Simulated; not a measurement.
We consider CaMg2Bi2 (P-3m1, No. 164, 5 atoms in the cell; start mp-29208), described by PBEsol (PAW).

Settings: plane-wave cutoff 500 eV, 18×18×8 k mesh (along the axes of the cell as run), Fermi–Dirac smearing 0.1 eV, scalar-relativistic PAW data made under PBE.

Cell (relaxed at this level):

```yaml
crystal:
  lattice:
    - [4.73451, 0.00000, 0.00000]
    - [-2.36726, 4.10021, 0.00000]
    - [0.00000, 0.00000, 7.59899]
  atoms:
    - { symbol: Ca, position: [0.00000, 0.00000, 0.00000] }
    - { symbol: Mg, position: [0.66667, 0.33333, 0.37108] }
    - { symbol: Mg, position: [0.33333, 0.66667, 0.62892] }
    - { symbol: Bi, position: [0.33333, 0.66667, 0.23712] }
    - { symbol: Bi, position: [0.66667, 0.33333, 0.76288] }
```

Q: What does this level give for the band gap?

A: 
- band gap = 0.52 eV (on the SCF k mesh)

Note: the relaxation could not lower the start's symmetry, so the cell can be a saddle point above a distorted one.

Spin–orbit coupling is not included; with these elements it can move the gap by several tenths of an eV or more.

Computed values are for the static lattice.

A start named mp-… is a Materials Project structure, which need not be a measured phase.
